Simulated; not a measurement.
Take ZnSe in the zinc blende structure (space group F-43m, No. 216; a = 5.6333 Å) as the base. Axes: x, y, z lie along the cube axes.

Structures relaxed with PBEsol/PAW, no spin-orbit coupling.

Base:

Simulated powder pattern, Cu Kα, λ = 1.54184 Å (kinematic, ideal powder, no thermal factors, no anomalous dispersion; the 8 strongest lines at most, above 2 %, up to 2θ = 90°):

```json
[
 {"2θ (°)": "27.42", "I/Imax (%)": "100", "hkl": "(111)"},
 {"2θ (°)": "45.54", "I/Imax (%)": "73", "hkl": "(220)"},
 {"2θ (°)": "53.99", "I/Imax (%)": "44", "hkl": "(311)"},
 {"2θ (°)": "66.38", "I/Imax (%)": "11", "hkl": "(400)"},
 {"2θ (°)": "73.24", "I/Imax (%)": "17", "hkl": "(331)"},
 {"2θ (°)": "84.20", "I/Imax (%)": "23", "hkl": "(422)"}
]
```

Perturbation: uniaxial strain ε_zz = +2.50 %, all other strain components held at zero, atoms relaxed at fixed cell.

Where do the lines fall after the change?


Simulated powder pattern, Cu Kα, λ = 1.54184 Å (kinematic, ideal powder, no thermal factors, no anomalous dispersion; the 8 strongest lines at most, above 2 %, up to 2θ = 90°):

```
2θ (°)  I/Imax (%)    hkl
------  ----------  -----
27.20          100  (111)
44.96           50  (220)
45.54           24  (202)
52.83           15  (131)
53.86           29  (311)
72.27           12  (331)
82.53          8.0  (242)
83.78           15  (422)
```

The indices refer to the base's conventional cell; one index is shown for lines that coincide. The space group is now I-4m2 (No. 119).

No phonon test of stability was made.
